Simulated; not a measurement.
The starting structures come from a database of crystals and need not be the phases stable at ambient conditions.

 Where the default PAW files enter, the runs use the earlier of the program's two default sets.

**Evanescent states of BaZnBO3F (P-6, not sure to be the ambient phase, 7 atoms a cell, 14.2 Å³ an atom, -5 GPa at this level) along the normal of (001)**

The numbers are results of PBEsol (plane waves, PAW), not measurements.

No gap correction and no spin-orbit coupling.

Energies count from the valence-band top; κ is the least over a 12×12 mesh across the current.

```csv
E (eV),κ (1/Å),where
0.09,0.207,Γ
0.26,0.264,Γ
0.42,0.308,Γ
0.59,0.345,Γ
0.77,0.377,Γ
0.94,(withheld),Γ
1.10,(withheld),Γ
1.27,(withheld),Γ
1.45,(withheld),Γ
1.61,(withheld),Γ
1.78,(withheld),Γ
1.96,(withheld),Γ
2.12,(withheld),Γ
2.29,(withheld),Γ
2.46,(withheld),Γ
2.63,(withheld),Γ
2.81,0.286,Γ
2.98,0.253,Γ
3.15,0.213,Γ
3.31,0.159,Γ
3.48,0.067,Γ
```

### Question
Some entries are withheld; supply them.

### Answer

- 0.94, κ (1/Å): 0.405
- 1.10, κ (1/Å): 0.430
- 1.27, κ (1/Å): 0.447
- 1.45, κ (1/Å): 0.436
- 1.61, κ (1/Å): 0.424
- 1.78, κ (1/Å): 0.410
- 1.96, κ (1/Å): 0.395
- 2.12, κ (1/Å): 0.378
- 2.29, κ (1/Å): 0.359
- 2.46, κ (1/Å): 0.338
- 2.63, κ (1/Å): 0.314
